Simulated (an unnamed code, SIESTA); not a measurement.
## One starting structure in two programs: Mg2Zn (Cmcm, 6 atoms in the cell)

Relaxation of cell and atoms.

```
Mg2Zn
1.0
    4.75342    -2.51125     0.00000
    4.75342     2.51125     0.00000
    0.00000     0.00000     4.73874
Mg Zn
4 2
Direct
  0.35113   0.95921   0.75000
  0.64887   0.04079   0.25000
  0.95921   0.35113   0.25000
  0.04079   0.64887   0.75000
  0.67546   0.32454   0.75000
  0.32454   0.67546   0.25000
```

Shared settings, as the unnamed code writes them: kpoints.mp_grid.grid = 5 5 5; scf.occupations.method = gaussian; scf.occupations.width = 0.272 eV. Potentials and cutoffs stand in the table.

| code | model | final volume (Å³/atom) | cutoff |
|---|---|---|---|
| unnamed code | PBEsol, PAW files made with PBE | 19.06 | default |
| SIESTA | GGA PBEsol, numerical atomic orbitals DZP, PseudoDojo PBEsol standard norm-conserving potentials (rewritten from UPF to PSML) | 18.57 | grid 300 Ry |

The two relaxations ended in different structures, so the volumes differ by 0.49 Å³/atom between two structures, not for one and the same. The first lattice vector ended at (5.377, −2.298, 0) Å in the unnamed code and (4.644, −2.479, 0) Å in SIESTA, and the third at a length of 4.629 and 4.840 Å. In the unnamed code the atoms also moved far from their starting fractional positions, while in SIESTA they stayed close to them. These runs don't show which structure is lower in energy.

SIESTA uses small atom-centred bases, whose incompleteness enters pressures, forces and empty levels differently from a plane-wave cutoff. The programs treat the finite-basis stress differently while the cell relaxes: the unnamed code adds an estimate of it.

The starting cell comes from a database of computed structures (which also holds hypothetical and non-ambient phases and stackings), without a prior relaxation at this level.

Keys are those of the unnamed code.
